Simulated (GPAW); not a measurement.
```xyz
9
Lattice="4.4377 0.0000 0.0000 -2.2189 3.8432 0.0000 0.0000 0.0000 29.7343" Properties=species:S:1:pos:R:3 pbc="T T T"
Te    -0.5836     1.0108     8.9668
Te     1.6353     2.8324    10.9336
Te     1.1671     0.0000     7.0000
Te    -0.5836     1.0108    14.8672
Te     1.6353     2.8324    16.8339
Te     1.1671     0.0000    12.9004
Te    -0.5836     1.0108    20.7675
Te     1.6353     2.8324    22.7343
Te     1.1671     0.0000    18.8007
```

Computed with LDA (Perdew-Wang 92), GPAW PAW datasets LDA (gpaw-data 1.0.1) (plane waves; GPAW).

The set-up and first iterations of a GPAW log for a (001) slab of Te (cut from a parent of space group no. 152; 9 atoms in the cell):

```
Input parameters:
  convergence: {density: 1e-05}
  kpts: [3 3 1]
  maxiter: 100
  mode: {ecut: 600.0,
         name: pw}
  nbands: -17
  occupations: {fixmagmom: False,
                name: fermi-dirac,
                width: 0.02}
  symmetry: {symmorphic: False,
             tolerance: 0.0005}

species:
  Te:
    name: Tellurium
    Z: 52.0
    valence: 6
    core: 46
    charge: 0.0
    file: Te.LDA.gz

    # Using partial waves for Te as LCAO basis

Reference energy: -1661737.465289  # eV

Spin-paired calculation

Convergence criteria:
 Maximum [total energy] change in last 3 cyles: 0.0005 eV / valence electron
 Maximum integral of absolute [dens]ity change: 1e-05 electrons / valence electron
 Maximum integral of absolute [eigenst]ate change: 4e-08 eV^2 / valence electron
 Maximum number of scf [iter]ations: 100

Symmetries present (total): 2
Symmetries with fractional translations: 0
9 k-points: 3 x 3 x 1 Monkhorst-Pack grid
   [... lines left out ...]

Number of atoms: 9
Number of atomic orbitals: 36
Number of bands in calculation: 44
Number of valence electrons: 54
Bands to converge: occupied

Density initialized from atomic densities
  36 bands from LCAO basis set
  8 bands from random numbers

Atomic positions and initial magnetic moments

Positions:
   0 Te    -0.583558    1.010751    8.966788    ( 0.0000,  0.0000,  0.0000)
   1 Te     1.635292    2.832410   10.933592    ( 0.0000,  0.0000,  0.0000)
   2 Te     1.167115    0.000000    7.000014    ( 0.0000,  0.0000,  0.0000)
   3 Te    -0.583558    1.010751   14.867199    ( 0.0000,  0.0000,  0.0000)
   4 Te     1.635292    2.832410   16.833884    ( 0.0000,  0.0000,  0.0000)
   5 Te     1.167115    0.000000   12.900395    ( 0.0000,  0.0000,  0.0000)
   6 Te    -0.583558    1.010751   20.767491    ( 0.0000,  0.0000,  0.0000)
   7 Te     1.635292    2.832410   22.734265    ( 0.0000,  0.0000,  0.0000)
   8 Te     1.167115    0.000000   18.800687    ( 0.0000,  0.0000,  0.0000)

Unit cell:
           periodic     x           y           z      points  spacing
  1. axis:    yes    4.437700    0.000000    0.000000    27     0.1423
  2. axis:    yes   -2.218850    3.843161    0.000000    27     0.1423
  3. axis:    yes    0.000000    0.000000   29.734279   168     0.1770

  Lengths:   4.437700   4.437700  29.734279
  Angles:   90.000000  90.000000 120.000000

Effective grid spacing dv^(1/3) = 0.1606
     iter     time        total  log10-change:
                         energy   eigst   dens
iter:   1 --:--:--   -33.413794
iter:   2 --:--:--   -33.283544   -1.76  -1.16
iter:   3 --:--:--   -33.224663   -2.63  -1.21
iter:   4 --:--:--   -33.158823   -2.73  -1.26
iter:   5 --:--:--   -33.100141   -3.44  -1.49
iter:   6 --:--:--   -33.087180   -3.48  -1.64
iter:   7 --:--:--   -33.071570   -4.09  -1.90
iter:   8 --:--:--   -33.066998c  -4.29  -2.12
iter:   9 --:--:--   -33.064849c  -4.74  -2.34
iter:  10 --:--:--   -33.064129c  -5.31  -2.48
iter:  11 --:--:--   -33.063610c  -5.10  -2.61
iter:  12 --:--:--   -33.063645c  -6.06  -2.91
iter:  13 --:--:--   -33.063602c  -6.07  -2.99
iter:  14 --:--:--   -33.063615c  -6.50  -3.16
iter:  15 --:--:--   -33.063632c  -6.54  -3.32
iter:  16 --:--:--   -33.063640c  -7.23  -3.65
iter:  17 --:--:--   -33.063640c  -7.71c -3.70
iter:  18 --:--:--   -33.063634c  -7.44c -3.73
```

The run relaxes the atoms in a fixed cell with BFGS, until the largest force is below 0.02 eV/Å or 40 steps are done. The log above is from its first step.

Task: How does the run end?

Result: The relaxation ended unconverged: it reached its limit of 40 steps with a largest force of 0.037 eV/Å, above the 0.02 eV/Å asked for. "Converged" in the log is said of the electronic iterations at one geometry, not of the relaxation. It gives no final result for the task that was set. The log goes on:

```
iter:  19 --:--:--   -33.063644c  -7.99c -4.04
iter:  20 --:--:--   -33.063636c  -8.48c -4.23
iter:  21 --:--:--   -33.063640c  -8.71c -4.36
   [... 2 lines left out ...]
iter:  24 --:--:--   -33.063638c  -9.53c -4.54
iter:  25 --:--:--   -33.063638c  -9.60c -4.62
iter:  26 --:--:--   -33.063636c  -9.35c -4.71
iter:  27 --:--:--   -33.063637c -10.21c -4.92
iter:  28 --:--:--   -33.063637c -10.73c -5.07c
Converged after 28 iterations.

Dipole moment: (0.060115, -0.104122, 0.000398) |e|*Ang

Energy contributions relative to reference atoms: (reference = -1661737.465289)

Kinetic:        +24.775121
Potential:      -27.918857
External:        +0.000000
XC:             -30.715695
Entropy (-ST):   -0.010361
Local:           +0.800974
SIC:             +0.000000
--------------------------
Free energy:    -33.068818
Extrapolated:   -33.063637

Showing only first 2 kpts
 Kpt  Band  Eigenvalues  Occupancy
  0    25      0.55623    2.00000
  0    26      0.91393    1.34523
  0    27      0.91681    1.28034
  0    28      1.78206    0.00000

  1    25      0.43174    2.00000
  1    26      0.74887    1.99975
  1    27      1.30320    0.00000
  1    28      2.18285    0.00000

Fermi level: 0.92833

No gap
No difference between direct/indirect transitions

Forces in eV/Ang:
  0 Te    0.33654    0.07172   -0.98022
  1 Te   -0.29272   -0.44460   -0.25307
   [... lines left out ...]
Atomic positions and initial magnetic moments
Free energy:    -33.155285
Fermi level: 0.93617
No gap
Atomic positions and initial magnetic moments
Free energy:    -33.229330
Fermi level: 1.15913
No gap
Atomic positions and initial magnetic moments
Free energy:    -33.442532
   [... lines left out ...]
[[0.00693 0.33938 0.31062]
 [0.67203 0.67157 0.36782]
 [0.34056 0.00784 0.25668]
 [0.      0.32488 0.5    ]
 [0.66662 0.6623  0.55662]
 [0.33338 0.99568 0.44338]
 [0.99307 0.33244 0.68938]
 [0.65944 0.66728 0.74332]
 [0.32797 0.99954 0.63218]]
Energy (eV): -33.939546
Stress tensor:
     0.012275    -0.000184    -0.000329
    -0.000184     0.012487    -0.000190
    -0.000329    -0.000190     0.000045
Stress (GPa, Voigt): [ 1.9666  2.0006  0.0073 -0.0304 -0.0527 -0.0294]
```

The starting cell has typed, rounded lattice constants, without a prior relaxation at this level. The slab is cut from that crystal, and its faces start unrelaxed. Its lattice was rescaled by up to half a per cent. Spin-orbit coupling is off.

The run was DFT LDA (Perdew-Wang 92), plane waves, GPAW PAW datasets LDA (gpaw-data 1.0.1). Main settings of its input:

- mode = pw
- ecut = 600 eV
- xc = LDA
- kpts = 3 3 1
- mesh shift (steps) = 0 0 0
- occupations.name = fermi-dirac
- occupations.width = 0.02 eV
- nbands = -17
- convergence.density = 1e-05 e/electron
- symmetry.symmorphic = false
- symmetry.tolerance = 0.0005
- maxiter = 100
